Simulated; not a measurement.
Start from MgO in the rock salt structure (space group Fm-3m, No. 225; a = 4.2141 Å).

It is then changed as follows: Sr takes the place of Mg on all its sites, then cell and atoms are relaxed.

Levels (PAW): PBEsol (420 eV, scalar-relativistic without spin-orbit coupling); r2SCAN (500 eV, without spin-orbit coupling); HSE06 (420 eV, no SOC).

At the geometry relaxed with PBEsol, these levels gave the following band gaps, in shuffled order: (a) 4.79 eV, (b) 3.20 eV, (c) 3.79 eV.

Problem. Match each gap to its level.

Solution. (a) HSE06; (b) PBEsol; (c) r2SCAN.

Single points use the geometry relaxed with PBEsol. HSE06 was sampled on its mesh, a few special points and the semilocal edge points, so its gap is an upper bound. No phonon test of stability was made.
